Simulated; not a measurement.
Start of a relaxation of (Y,La)N alloy cell LaYN2 (wurtzite start), prepared with a machine-learned potential:

```
CELL_PARAMETERS angstrom
      8.37658     0.00000     0.00000
      0.00000     7.12870     0.00000
      0.00000     0.00000     5.16537
ATOMIC_POSITIONS crystal
  La 0.00883 0.32758 0.94009
  Y  0.49152 0.33657 0.94025
  Y  0.25848 0.83657 0.94025
  La 0.74117 0.82758 0.94009
  Y  0.25848 0.16343 0.44025
  La 0.74117 0.17242 0.44009
  Y  0.49152 0.66343 0.44025
  La 0.00883 0.67242 0.44009
  N  0.01588 0.32072 0.44275
  N  0.48666 0.34093 0.42890
  N  0.26334 0.84093 0.42890
  N  0.73412 0.82072 0.44275
  N  0.26334 0.15907 0.92890
  N  0.73412 0.17928 0.94275
  N  0.48666 0.65907 0.92890
  N  0.01588 0.67928 0.94275
```

All values below come from PBE (plane waves to 420 eV, PAW). No spin–orbit coupling. Its k-point mesh 3×4×4, Fermi–Dirac width 0.01 eV.

Held fixed: nothing of the cell; free forces relaxed under 0.03 eV/Å.

Question: What does it relax into, and how much energy is released?

Answer: The energy falls by 0.232 eV, and the end has space group Pca2_1, which the start had and the run cannot lower.

```
CELL_PARAMETERS angstrom
      8.22251     0.00000     0.00000
      0.00000     6.95173     0.00000
      0.00000     0.00000     5.50982
ATOMIC_POSITIONS crystal
  La 0.00914 0.32658 0.96795
  Y  0.49140 0.33508 0.97282
  Y  0.25860 0.83508 0.97282
  La 0.74086 0.82658 0.96795
  Y  0.25860 0.16492 0.47282
  La 0.74086 0.17342 0.46795
  Y  0.49140 0.66492 0.47282
  La 0.00914 0.67342 0.46795
  N  0.01297 0.32259 0.42046
  N  0.48727 0.34165 0.39078
  N  0.26273 0.84165 0.39078
  N  0.73703 0.82259 0.42046
  N  0.26273 0.15835 0.89078
  N  0.73703 0.17741 0.92046
  N  0.48727 0.65835 0.89078
  N  0.01297 0.67741 0.92046
```
